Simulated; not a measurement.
We consider ZnSnP2 (I-42d, No. 122, 8 atoms in the cell; start mp-4175), described by r²SCAN+rVV10 (plane waves, PAW).

Run with plane-wave cutoff 560 eV, 8×8×8 k mesh, Fermi–Dirac smearing 0.01 eV, scalar-relativistic PAW data made under PBE.

Cell (relaxed at this level):

```
CELL_PARAMETERS angstrom
     -2.81574     2.81574     5.64309
      2.81574    -2.81574     5.64309
      2.81574     2.81574    -5.64309
ATOMIC_POSITIONS crystal
  Zn 0.75000 0.25000 0.50000
  Zn 0.00000 0.00000 0.00000
  Sn 0.25000 0.75000 0.50000
  Sn 0.50000 0.50000 0.00000
  P  0.37500 0.35269 0.47769
  P  0.64731 0.12500 0.02231
  P  0.87500 0.89731 0.52231
  P  0.10269 0.62500 0.97769
```

Give the computed band gap.


- band gap = 1.28 eV (on the SCF k mesh)

Note: the relaxation could not lower the start's symmetry, so the cell can be a saddle point above a distorted one.

Spin–orbit coupling is not included.

Computing time: very roughly 11 core-minutes.

A start named mp-… is a Materials Project structure, which need not be a measured phase.
